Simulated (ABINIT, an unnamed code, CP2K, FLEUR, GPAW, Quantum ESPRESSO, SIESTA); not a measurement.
**One structure in several programs: MgF₂ (P4_2/mnm, 6 atoms in the cell)**

Self-consistent single point.

```
CELL_PARAMETERS angstrom
      4.73273     0.00000     0.00000
      0.00000     4.73273     0.00000
      0.00000     0.00000     3.12442
ATOMIC_POSITIONS crystal
  Mg 0.00000 0.00000 0.00000
  Mg 0.50000 0.50000 0.50000
  F  0.30300 0.30300 0.00000
  F  0.80300 0.19700 0.50000
  F  0.19700 0.80300 0.50000
  F  0.69700 0.69700 0.00000
```

All programs got the same cell, k-point mesh and kind of occupations (in the unnamed code's words: kpoints.mp_grid.grid = 4 4 6; scf.occupations.method = fermi_dirac; scf.occupations.width = 0.02 eV); potentials, basis and cutoffs are each program's usual ones.

| code | model | pressure (GPa) | largest force (eV/Å) | gap on the mesh (eV) | k-points | cutoff |
|---|---|---|---|---|---|---|
| Quantum ESPRESSO | PBE, SSSP 1.1.2 efficiency (PBE) pseudopotentials | -3.15 | 0.077 | 6.630 | 24 | 40 Ry |
| FLEUR | PBE, all-electron FLAPW (FLEUR), scalar-relativistic valence | – | 0.077 | 6.816 | 24 | Kmax 4.3 1/bohr |
| unnamed code | PBE, default PAW files | -2.91 | 0.072 | 6.661 | 24 | default |
| SIESTA | GGA PBE, numerical atomic orbitals DZP, PseudoDojo PBE standard norm-conserving potentials (rewritten from UPF to PSML) | -6.11 | 0.140 | 6.393 | 60 | grid 300 Ry |
| CP2K | PBE, GPW, DZVP-MOLOPT-SR-GTH basis, GTH-PBE potentials (GTH_POTENTIALS) | 0.28 | 0.029 | 6.501 | 96 | grid 1000 Ry |
| GPAW | PBE, GPAW PAW datasets PBE (gpaw-data 1.0.1) | – | 0.074 | 6.658 | 24 | 950 eV |
| ABINIT | PBE, norm-conserving pseudopotentials (PseudoDojo nc-sr-05 PBE standard) | -2.44 | 0.076 | 6.673 | 24 | 42 Ha |

A dash marks a value that a program does not give, or that is left out as unsure.

Gaps are read on the mesh.

The spread over the programs that give each value: pressure within 6.39 GPa; largest force within 0.111 eV/Å; gap on the mesh within 0.423 eV.

The starting cell has typed, rounded lattice constants, without a prior relaxation at this level. Its lattice was rescaled by a random factor within 2.5 % of one.

Problem. Why do the programs differ, and what cannot be compared?

Solution. Differences of this kind can come from the potentials, where these differ, and from what each basis and cutoff leave unconverged. The valence holds different numbers of electrons (Quantum ESPRESSO 32, FLEUR 48, the unnamed code 48, SIESTA 48, CP2K 48, GPAW 48, ABINIT 48). The zero of total energies and Fermi levels follows the potentials and each program's conventions, so they are not compared here. SIESTA and CP2K use small atom-centred bases, whose incompleteness enters pressures, forces and empty levels differently from a plane-wave cutoff. FLEUR treats all electrons, but the usual bases taken here (sphere radii, linearisation, local orbitals, empty states) were not tested for convergence, so the values are no reference for the others. The unnamed code's pressure is given at a fixed set of plane waves, as the other plane-wave codes print theirs; with its correction for the finite basis it is -2.28 GPa (the shift of 0.63 GPa shows how far the cutoff is from converged). The pressure of GPAW is left out: its cutoff lies under the one at which its stress was checked. The programs reduce the same mesh by symmetry to different extents, which changes the work and not the result. In the pressure, SIESTA (by 3.20) and CP2K (by 3.19) lie more than 1 GPa from the median of the plane-wave programs. In the gap, FLEUR (by 0.157), SIESTA (by 0.267) and CP2K (by 0.158) lie more than 0.12 eV from the median of the plane-wave programs.

Left out of this page: Elk (unsound by tests on forces, stress, charge or solver warnings).

Keys are those of the unnamed code.
